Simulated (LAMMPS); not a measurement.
LAMMPS 22 Jul 2025, classical MD, Tersoff (SiO.tersoff): SiO2, 1536 atoms.

```yaml
task: MD, nve
potential: Tersoff, SiO.tersoff
copies_of_the_repeat_unit: 4×4×4
shape (slab and sphere leave vacuum in the box): bulk
neighbor_skin: 2 Å
neigh_modify: every 1 delay 0 check yes
newton: on (default)
atom_modify sort (bins of 2 Å where set): 1000 (default)
comm_style: brick (default)
box: 29.2 × 29.2 × 29.2 Å
start: generated ideal β-cristobalite lattice, warmed in an untimed run
```

All runs start from one configuration, warmed at this fixed volume for 1000 steps under a thermostat at 900 K. The run at the shortest step has a mean temperature of 918 K and a mean pressure of 0.2 GPa.

Each run covers about 2.0 ps at constant energy (mean temperature 918 K at the shortest step); σ is the standard deviation over the printed steps. Each setting ran once; only counts and results are compared.

Steps tried: 0.5 fs, 1 fs, 2 fs, 2.5 fs, 4 fs, 5 fs, 8 fs, 10 fs, 16 fs, 20 fs, 32 fs.

Q: Up to which step does the ratio σ(E total)/σ(E kinetic) stay under 10 %, and what happens beyond?

A: 1 fs. The run fails or blows up at 4 fs, 5 fs, 8 fs, 10 fs, 16 fs, 20 fs, 32 fs.

```tsv
time step	σ(E total)/σ(E kinetic)	last minus first total energy (meV/atom)	mean temperature (K)
0.5 fs	0.0014	+0.0030	918
1 fs	0.0091	+0.049	915
2 fs	0.61	+2.9	915
2.5 fs	1.1	+6.1	914
4 fs	stops: Lost atoms	—	—
5 fs	stops: Lost atoms	—	—
8 fs	stops: Lost atoms	—	—
10 fs	stops: Lost atoms	—	—
16 fs	stops: Lost atoms	—	—
20 fs	stops: Lost atoms	—	—
32 fs	stops: Lost atoms	—	—
```

The bar is a choice.
